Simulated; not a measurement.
**Fe on the Zn site in zinc-blende ZnS**

Computed with PBE, PAW (plane waves to 420 eV). The supercell holds 64 host sites (2×2×2 repeats of a cell of 8 atoms), with a 2×2×2 shifted k-point sampling for the final energies. Site at the start: the Zn site. Energies of charged states are corrected for periodic images (point charge plus alignment at distant sites). Dielectric constants: PBE linear response of the host. Host gap at this level: 2.01 eV. These values are not converged in cell size to better than tenths of an eV. PBE underestimates the host's gap, which shifts levels and can delocalise carriers. Spin–orbit coupling is left out, and no Hubbard U is applied to the open shells. Each state is the lowest found from its start.

Formation energies E_f are given with the Fermi level at the valence-band maximum. Chemical conditions: S-rich (Δμ(Zn) = -1.65 eV, Δμ(Fe) = -1.62 eV, bounded by FeS2 (Pnnm); only phases computed here count, gases as isolated molecules at 0 K). Reference phases: Fe: bcc Fe, ferromagnetic, Zn: hcp Zn.

Charges with a result: +2, +1, 0, −1. Others weren't obtained, and one of them could lie lower, also by skipping a charge.

| charge | moment (μB) | largest move off a lattice site (Å) | image correction with alignment (eV) | E_f, S-rich (eV) | above the lowest spin state (eV) |
|---|---|---|---|---|---|
| +2† | 4.0 | 0.07 | 0.61 | – | 0.00 |
| +2† | not spin-polarised | 0.20 | 0.67 | – | 0.58 |
| +1 | 5.0 | 0.06 | 0.20 | 0.83 | 0.00 |
| +1 | 5.0 | 0.06 | 0.20 | 0.83 | 0.00 |
| 0 | 4.0 | 0.03 | 0.00 | 1.43 | 0.00 |
| 0† | not spin-polarised | 0.13 | 0.00 | 3.07 | 1.64 |
| −1† | 3.0 | 0.05 | 0.16 | – | 0.00 |
| −1† | 3.0 | 0.05 | 0.16 | – | 0.00 |

† Not settled in this cell, so no level is given: charge +2: a level filled in part, carriers not clearly localised, level within 0.1 eV of a band edge or past it; charge −1: a level filled in part, level within 0.1 eV of a band edge or past it.

Starting moments that weren't kept: charge +1 began with 1 μB and ended with 5.0; charge −1 began with 1 μB and ended with 3.0.

Transition levels above the valence-band maximum: ε(+1/0) = 0.60 eV. With a charge missing or unsettled, these needn't be thermodynamic levels.
